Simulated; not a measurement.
Base system: MoS2 (space group P6_3/mmc, No. 194; a = 3.149 Å, c = 12.089 Å; layered, stacked along the Cartesian z axis). Axes: x lies along a and z along c of the hexagonal cell.

The values are results of PBE-D3(BJ), without spin-orbit coupling, not measurements.

Strains are applied to the cell and any free atomic positions relax.

One change was made to it. Results:

```tsv
quantity	base	after
valence-band top at Γ (three highest levels, from the VBM)	0.00, -1.11, -1.29 eV	0.00, -1.11, -1.29 eV
pressure (mean of the normal stresses, compression positive)	0.00 GPa	0.04 GPa
largest internal atomic displacement	–	0.041 Å
energy relative to the base (free energy F)	0 meV/atom	+0.8 meV/atom
```

Question: Which of these changes matches the shifts?
A) tensor shear ε_xz = +2.00 %
B) tensor shear ε_xz = +0.67 %
C) tensor shear ε_xz = +1.33 %

Answer: C, tensor shear ε_xz = +1.33 %. For comparison, the largest internal atomic displacement in the other runs: tensor shear ε_xz = +0.67 % gives 0.019 Å; tensor shear ε_xz = +2.00 % gives 0.063 Å.

The levels and masses belong to the bands next to the band gap. No phonon test of stability was made.
